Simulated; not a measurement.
**Effect of pressure 5 GPa on MoS2**

Base system: MoS2 (space group P6_3/mmc, No. 194; a = 3.109 Å, c = 11.709 Å; layered, stacked along the Cartesian z axis).

Modification: cell and atoms relaxed at a pressure of 5 GPa.

The values are results of DFT with PBEsol-D3(BJ), PAW potentials and a 420 eV plane-wave cutoff, without spin-orbit coupling, not measurements. Settings: 12×12×3 k-points, 0.05 eV Fermi–Dirac smearing.

The volume per atom falls by 0.91 Å³, from 16.34 Å³ to 15.43 Å³ and the density grows by 0.32 g/cm³ (5.42 g/cm³ → 5.74 g/cm³). The lattice parameter a falls by 0.038 Å (3.109 Å → 3.071 Å) and the c/a ratio drops by 0.076 to 3.690. The enthalpy H = E + PV relative to the base's energy amounts to +0.49 eV/atom and the band gap decreases by 0.26 eV, from 0.52 eV to 0.26 eV. The gap character is still indirect, Γ → K–Γ (44 % along) and the mean gap deformation potential ΔEg/Δln V amounts to +4.6 eV. The hole mass changes from 1.1 mₑ along c, 0.50 mₑ across (at Γ) to 1.5 mₑ along c, 0.38 mₑ across (at Γ) and the valence-band top at Γ (three highest levels, from the VBM) becomes 0.00, -0.77, -1.91 eV (base: 0.00, -0.96, -1.60 eV).

Cost of the whole job for the changed cell (relaxation, final SCF and bands): around 19 core-seconds (rough).

Load acts through the strain it causes; cell and atoms are relaxed under it. Effective masses come from finite differences of ±0.01 Å⁻¹. No phonon test of stability was made. Competing high-pressure phases were not computed. A zero or small gap of MoS2 under pressure 5 GPa can be the functional's error rather than a property of the material.
